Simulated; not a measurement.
Starting geometry of a relaxation of a model of amorphous germanium (Ge$_{48}$), as a machine-learned potential (CHGNet) left it. It is a model cell: composition and starting density were chosen by hand, and all elements were melted together.

```
CELL_PARAMETERS angstrom
     10.41312     0.00000     0.00000
      0.00000    10.41312     0.00000
      0.00000     0.00000    10.41312
ATOMIC_POSITIONS crystal
  Ge 0.21797 0.88101 0.13243
  Ge 0.12874 0.49527 0.61686
  Ge 0.01337 0.16224 0.37667
  Ge 0.75152 0.34104 0.77148
  Ge 0.92219 0.81119 0.70903
  Ge 0.78332 0.18106 0.44492
  Ge 0.47184 0.46952 0.36561
  Ge 0.30874 0.32645 0.26928
  Ge 0.42958 0.99835 0.13356
  Ge 0.23675 0.73634 0.32679
  Ge 0.09850 0.13526 0.77740
  Ge 0.85866 0.60177 0.02472
  Ge 0.67884 0.35226 0.29974
  Ge 0.26028 0.51189 0.97758
  Ge 0.72741 0.12148 0.67828
  Ge 0.06409 0.57096 0.38729
  Ge 0.56765 0.34861 0.95152
  Ge 0.16775 0.08016 0.54262
  Ge 0.13898 0.20403 0.01555
  Ge 0.74038 0.25087 0.08818
  Ge 0.47906 0.26151 0.64093
  Ge 0.71850 0.59105 0.22305
  Ge 0.46891 0.53363 0.60115
  Ge 0.26086 0.75524 0.90608
  Ge 0.47398 0.67612 0.24586
  Ge 0.88328 0.86040 0.47045
  Ge 0.49534 0.84701 0.58629
  Ge 0.71494 0.52130 0.61253
  Ge 0.58624 0.93241 0.96717
  Ge 0.89274 0.01638 0.81966
  Ge 0.06734 0.36869 0.26351
  Ge 0.31682 0.40283 0.75519
  Ge 0.37759 0.22193 0.06224
  Ge 0.83218 0.63062 0.42832
  Ge 0.49884 0.98405 0.37162
  Ge 0.04024 0.04048 0.16736
  Ge 0.81127 0.01455 0.05747
  Ge 0.99808 0.36406 0.78504
  Ge 0.94679 0.37368 0.03735
  Ge 0.48940 0.57131 0.02209
  Ge 0.76939 0.65822 0.80611
  Ge 0.53916 0.73034 0.84224
  Ge 0.50982 0.03595 0.75507
  Ge 0.36774 0.17357 0.44731
  Ge 0.14179 0.72344 0.69975
  Ge 0.73163 0.98261 0.31730
  Ge 0.08492 0.66578 0.06945
  Ge 0.25560 0.85299 0.53511
```

All values below come from PBE, scalar-relativistic without spin-orbit coupling (plane waves to 420 eV, PAW). Sampling: one k-point at (1/4, 1/4, 1/4); Fermi-Dirac width 0.05 eV; no spin polarisation. The cell is held.

Bonds are counted up to Ge-Ge 2.85 Å.

Task: What does the relaxation do?

Result: The energy falls by 58 meV/atom in 23 steps, and the largest force component goes from 0.66 to 0.022 eV/Å. Self-consistency was reached. Stress components of up to 1.1 GPa stay. Mean coordination at one set of cut-offs (metal atoms count anions alone where O, N, F or Cl are present): Ge 3.96 to 4.08. A later run seeded with moments lost them.

Task: Which 6 atoms move most, and how (Å, apart from the cell's own change and a common shift)?

Result: 
```csv
atom,dx,dy,dz
Ge35,0.61,-1.18,-0.58
Ge21,-1.19,-0.54,0.41
Ge23,-0.28,1.24,0.36
Ge27,-0.64,0.52,-0.65
Ge47,0.36,-0.79,0.47
Ge48,-0.95,0.09,-0.20
```
